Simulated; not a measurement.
Phonon-limited electron mobility of Si (Fd-3m) in cm²/(V·s), PBEsol with spin-orbit coupling, finite-displacement electron-phonon coupling, linearised Boltzmann equation. Condition of this run: spin-orbit coupling switched on. Geometry: relaxed with this functional, without spin-orbit coupling.

```tsv
Condition	μ
150 K	___
200 K	___
250 K	2200
300 K	1470
350 K	1030
400 K	760
500 K	457
600 K	302
```

Question: Some entries are withheld; supply them.

Answer: 
- 150 K, μ: 7000
- 200 K, μ: 3700

Question: What exponent p of μ ∝ T^−p fits 200 to 400 K (along x)?

Answer: p ≈ 2.3; acoustic deformation-potential scattering alone gives 1.5.

Scattering by harmonic phonons alone: no impurities, screening or carrier-carrier scattering, bands fixed at 0 K. From a coarser fine mesh the values given move by up to 6 %. The mesh was bound by memory.
